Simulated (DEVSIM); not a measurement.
System: Ti/ZrO2/n-Ge capacitor, at 250 K.

```csv
layer (left to right),material,thickness (nm),Nd (cm⁻³)
1,ZrO2,5.50,-
2,Ge,13000,2e15
```

Metal gate on the left, work function 4.33 eV. Fixed charge at the semiconductor interface 0 cm⁻² (in units of +e); interface traps 1e11 cm⁻² eV⁻¹, uniform in energy, neutral level at 0.5 of the gap above the valence band.

Constants are typed, rounded textbook-type inputs, not results; the design itself was drawn at random and stands for no fabricated device. Values at 300 K; Nc and Nv go as T^1.5, mobilities as T to minus their exponent, the gap by Varshni's rule with the affinity fixed.

```
parameter         ZrO2        Ge
----------------  ----  --------
gap (eV)           5.7     0.664
affinity (eV)      2.6         4
permittivity        25        16
Nc (cm⁻³)            -   1.04e19
Nv (cm⁻³)            -      6e18
Varshni α (eV/K)     -  0.000477
Varshni β (K)        -       235
```

Model (solved in DEVSIM): 1D Poisson equation in equilibrium, Boltzmann statistics, complete ionisation; no quantum confinement or tunnelling. Metal contacts follow the ideal Schottky-Mott rule: no Fermi-level pinning, no interface dipoles.

Task: Tabulate band edges, carrier densities and field at -0.05 V on the gate.

Result: Energies count from the Fermi level of the right contact; mesh points crowd at the junctions.

| x (μm) | Ec (eV) | Ev (eV) | n (cm⁻³) | p (cm⁻³) | field (V/cm) |
|---|---|---|---|---|---|
| 0.000 | 1.780 | -3.920 | < 1e2 | < 1e2 | -6000 |
| 0.001337 | 1.779 | -3.921 | < 1e2 | < 1e2 | -6000 |
| 0.003356 | 1.778 | -3.922 | < 1e2 | < 1e2 | -6000 |
| 0.005011 | 1.777 | -3.923 | < 1e2 | < 1e2 | -6000 |
| 0.006870 | 0.375 | -0.307 | 2.1e11 | 2.9e12 | -8900 |
| 0.01045 | 0.372 | -0.310 | 2.5e11 | 2.5e12 | -8800 |
| 0.01908 | 0.365 | -0.318 | 3.5e11 | 1.8e12 | -8600 |
| 0.05262 | 0.337 | -0.346 | 1.3e12 | 4.9e11 | -7900 |
| 0.1209 | 0.289 | -0.394 | 1.2e13 | 5.2e10 | -6300 |
| 0.2857 | 0.214 | -0.469 | 3.9e14 | 1.6e9 | -2900 |
| 0.6836 | 0.179 | -0.504 | 1.9e15 | 3.2e8 | -80 |
| 2.229 | 0.178 | -0.504 | 2.0e15 | 3.1e8 | ≈ 0 |
| 5.374 | 0.178 | -0.504 | 2.0e15 | 3.1e8 | ≈ 0 |
| 9.706 | 0.178 | -0.504 | 2.0e15 | 3.1e8 | ≈ 0 |
| 12.00 | 0.178 | -0.504 | 2.0e15 | 3.1e8 | ≈ 0 |
| 12.59 | 0.178 | -0.504 | 2.0e15 | 3.1e8 | ≈ 0 |
| 12.83 | 0.178 | -0.504 | 2.0e15 | 3.1e8 | ≈ 0 |
| 12.94 | 0.178 | -0.504 | 2.0e15 | 3.1e8 | ≈ 0 |
| 12.98 | 0.178 | -0.504 | 2.0e15 | 3.1e8 | ≈ 0 |
| 13.00 | 0.178 | -0.504 | 2.0e15 | 3.1e8 | ≈ 0 |
| 13.00 | 0.178 | -0.504 | 2.0e15 | 3.1e8 | ≈ 0 |
| 13.01 | 0.178 | -0.504 | 2.0e15 | 3.1e8 | ≈ 0 |
